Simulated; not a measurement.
Consider SrTe in the rock salt structure (space group Fm-3m, No. 225; a = 6.6067 Å). Axes: x, y, z lie along the cube axes.

Calculations: Kohn–Sham DFT with the PBEsol functional, run with PAW and 420 eV plane waves, no spin-orbit coupling.

Base values:

- Band gap: 1.57 eV
- Valence-band top at Γ: 0.00, 0.00, 0.00 eV

Modification: tensor shear ε_xy = +1.14 % (engineering shear γ = 0.0228); the atoms relax in the strained cell.

Problem. Predict the new band gap, valence-band top at Γ and energy relative to the base.

Solution. The band gap shrinks by 0.06 eV, from 1.57 eV to 1.51 eV; the valence-band top at Γ (three highest levels, from the VBM) becomes 0.00, -0.06, -0.11 eV (base: 0.00, 0.00, 0.00 eV); the energy goes up by 0.9 meV/atom.

Spin-orbit coupling, missing from the scalar runs, can matter with Te. No phonon test of stability was made.
